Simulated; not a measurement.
A self-consistent single point of HfS₂ (P-3m1, 3 atoms in the cell) with the unnamed code.

Level of theory: LDA (PW92), PAW files made with PBE (plane waves; the unnamed code).

```
CELL_PARAMETERS angstrom
      3.61709     0.00000     0.00000
     -1.80855     3.13250     0.00000
      0.00000     0.00000     6.01802
ATOMIC_POSITIONS crystal
  Hf 0.00000 0.00000 0.00000
  S  0.66667 0.33333 0.76395
  S  0.33333 0.66667 0.23605
```

Reference input (self-consistent single point, DFT, PBE, plane waves, PAW files): basis.ecutwfc = 420 eV; kpoints.mp_grid.grid = 7 7 4; hamiltonian.xc = pbe; hamiltonian.pseudopotentials = {kind: paw} (the program's default PAW files); scf.occupations.method = fixed. This run's input differs from it in these lines:

Unnamed-code input:
```diff
@@ -15,3 +15,3 @@
 hamiltonian:
-  xc: pbe
+  xc: lda
   pseudopotentials: { paw: { folder: ./paw }, kind: paw }
```

Output (repeated stretches shortened):

```
SCF iter   1: F=—  HF=-17223.078691 eV  |F-HF|=—  |Δ(HF+E_count)|=         —  Δρ=6.18e-2  dr2=8.06e0  ethr=3.10e-3  ⟨swp⟩=4.8  Hψ=2544  notcnv=0  defer=51
all-band conjugate gradients solve this SCF's bands
preconditioner: auto → Resta (q_TF=auto, 2.475 Å⁻¹)
SCF iter   2: F=—  HF=-17221.510517 eV  |F-HF|=—  |Δ(HF+E_count)|=    1.57e0  Δρ=2.27e-2  dr2=6.20e-1  ethr=3.10e-3  ⟨swp⟩=3.0  Hψ=1495  notcnv=0  defer=45
   [... lines left out ...]
SCF iter   6: F=—  HF=-17221.266407 eV  |F-HF|=—  |Δ(HF+E_count)|=   2.61e-4  Δρ=3.92e-4  dr2=1.34e-4  ethr=6.27e-6  ⟨swp⟩=2.0  Hψ=1070  notcnv=0  defer=56
SCF iter   7: F=—  HF=-17221.266486 eV  |F-HF|=—  |Δ(HF+E_count)|=   7.87e-5  Δρ=9.90e-5  dr2=1.48e-5  ethr=3.53e-7  ⟨swp⟩=2.2  Hψ=1127  notcnv=0  defer=36
SCF iter   8: F=—  HF=-17221.266490 eV  |F-HF|=—  |Δ(HF+E_count)|=   3.88e-6  Δρ=2.35e-5  dr2=4.07e-7  ethr=3.90e-8  ⟨swp⟩=2.0  Hψ=1054  notcnv=0  defer=17
SCF iter   9: F=-17221.266490 eV  HF=-17221.266490 eV  |F-HF|=1.38e-9  |Δ(HF+E_count)|=   1.38e-7  Δρ=6.23e-6  dr2=3.57e-8  ethr=2.63e-10  ⟨swp⟩=9.2  Hψ=3625  notcnv=0
SCF 1 converged in 9 iterations: F = -17221.266490 eV  dr2 = 3.57e-8
Free energy (F): -17221.266490 eV
Internal energy: -17221.266490 eV  (E = F + TS)
E sigma→0 (E₀):  -17221.266490 eV
Fermi energy:    7.877886 eV
--- Forces (eV/Å), atoms counted from 1 ---
  atom   1  Hf    -0.00000000     0.00000000     0.00000000
  atom   2  S     -0.00000000    -0.00000000    -0.01171221
  atom   3  S     -0.00000000     0.00000000     0.01171221
--- Stress (GPa, compression-positive) ---
       -2.679999       0.000000       0.000000
        0.000000      -2.679999      -0.000000
        0.000000      -0.000000      -1.291495
  P = ⅓ Tr σ = -2.2172 GPa (-22.172 kbar)
  The stress holds the Pulay correction. Without it, at fixed plane waves, as pw.x and ABINIT print it: P = -2.2601 GPa
```

The run converged in 9 iterations. Against the reference run the pressure goes from 3.78 to -2.22 GPa, the largest force goes from 0.451 to 0.012 eV/Å and the gap on the mesh goes from 1.208 to 1.047 eV.

The starting cell comes from a database of computed structures (which also holds hypothetical and non-ambient phases and stackings), without a prior relaxation at this level. Its lattice was rescaled by a random factor within 2.5 % of one. Spin-orbit coupling is off. The unnamed code's pressure includes its estimate of the finite-basis (Pulay) stress.
